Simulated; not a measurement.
Take Si in the diamond structure (space group Fd-3m, No. 227; a = 5.434 Å) as the base. Axes: x, y, z lie along the cube axes.

Level of theory: DFT with PBEsol, PAW potentials and a 420 eV plane-wave cutoff, no spin-orbit coupling.

A first run, uniaxial strain ε_yy = −0.77 %, gives secant values C11 ≈ 160 GPa and C12 ≈ 64 GPa from its stress. A second run applies biaxial strain −2.62 %, plane normal [001], relaxed out of plane.

Problem. What does linear elasticity predict for −ε⊥/ε∥ in the second run, and what does the run give?

Solution. Linear elasticity: 2 C12/C11 = 0.80. The run gives 0.79; any difference comes from nonlinear terms at these strains and numerical noise.

No phonon test of stability was made.
